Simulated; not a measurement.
Worked calculations on one periodic cell of amorphous Si64: Si64, 64 atoms, volume 1306.8 Å³, made by a melt-quench on the CHGNet potential and relaxed with DFT. It is a model cell: composition and starting density were chosen by hand, and all elements were melted together. Level of theory: PBE, scalar-relativistic without spin-orbit coupling (plane waves to 420 eV, PAW). Sampling: a 2×2×2 Γ-centred mesh; Fermi-Dirac width 0.05 eV; no spin polarisation. Its volume was held where the quench left it, its shape was held as a cube, and it stands at a mean pressure of 0.2 GPa with stress components up to 0.9 GPa; the relaxation ran on one k-point at (1/4, 1/4, 1/4). Its density went from a set 2.28 to 2.28 g/cm³. The cell is small and was quenched far faster than a real film, so it is one sample of the glass.

Total energies at the same level (extrapolated to zero smearing): the glass cell -40670.095 eV at 0.2 GPa; silicon, relaxed, -1271.6196 eV for 2 atoms.

### Question
How much energy would crystallisation to that phase release at 0 K?

### Answer
Per atom: -40670.095/64 − (-1271.6196/2) = -635.4702 − (-635.8098) = +0.3396 eV. A formula unit has 1 atom, so this is 1 × 0.3396 = 0.340 eV, or 33 kJ/mol (1 eV = 96.485 kJ/mol). Read it as an upper bound for a slowly cooled glass; no measured value is set beside it.

The cell was scaled and its atoms relaxed again at each volume (one k-point at (1/4, 1/4, 1/4)): 1267.6 Å³, 1.46 GPa; 1306.8 Å³, 0.11 GPa; 1385.2 Å³, -2.62 GPa.

### Question
Estimate the bulk modulus over this range from B = −dP/d ln V.

### Answer
Between the ends: −(-2.62 − 1.46) / ln(1385.2/1267.6) = 46 GPa, a mean over the range at 0 K with the atoms relaxed.
